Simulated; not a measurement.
**Rock-salt ScAs**

Calculation: PBE (plane waves, PAW).

Numerical settings: plane-wave cutoff 520 eV, scalar-relativistic PAW data made under PBE.

Cell (relaxed at this level):

```xyz
2
Lattice="0.0000 2.7416 2.7416 2.7416 0.0000 2.7416 2.7416 2.7416 0.0000" Properties=species:S:1:pos:R:3 pbc="T T T"
Sc     0.0000     0.0000     0.0000
As     2.7416     2.7416     2.7416
```

```json
{
 "lattice_constant_a": "5.483 Å"
}
```

The computed numbers hold no vibrational or temperature effects.

The result took about 60 core-seconds (a rough figure).

The program is a quantum-chemistry and plane-wave code.
